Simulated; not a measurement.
```yaml
crystal:
  lattice:
    - [4.48492, 0.00000, 0.00000]
    - [-2.24246, 3.88405, 0.00000]
    - [0.00000, 0.00000, 6.17107]
  atoms:
    - { symbol: Ba, position: [0.33333, 0.66667, 0.25000] }
    - { symbol: Ba, position: [0.66667, 0.33333, 0.75000] }
    - { symbol: F, position: [0.00000, 0.00000, 0.50000] }
    - { symbol: F, position: [0.00000, 0.00000, 0.00000] }
    - { symbol: F, position: [0.66667, 0.33333, 0.25000] }
    - { symbol: F, position: [0.33333, 0.66667, 0.75000] }
```

No spin polarisation.

Computed with an electronic-structure code, PBEsol, PAW, cutoff 420 eV, no SOC. Settings: 9×9×6 k-points, 0.05 eV Fermi–Dirac smearing.

Task: Predict the valence-band top at Γ, gap character and band gap.

Result: 
- Valence-band top at Γ (three highest levels, from the VBM): 0.00, -0.34, -0.34 eV
- Gap character: direct at Γ
- Band gap: 5.75 eV

The cells carry an imposed strain or load. Whether these cells are dynamically stable was not tested. The cell was made from BaF2 (space group P6_3/mmc, No. 194; a cell from a computed database, its experimental status unchecked) by this change: isotropic strain +2.92 %.
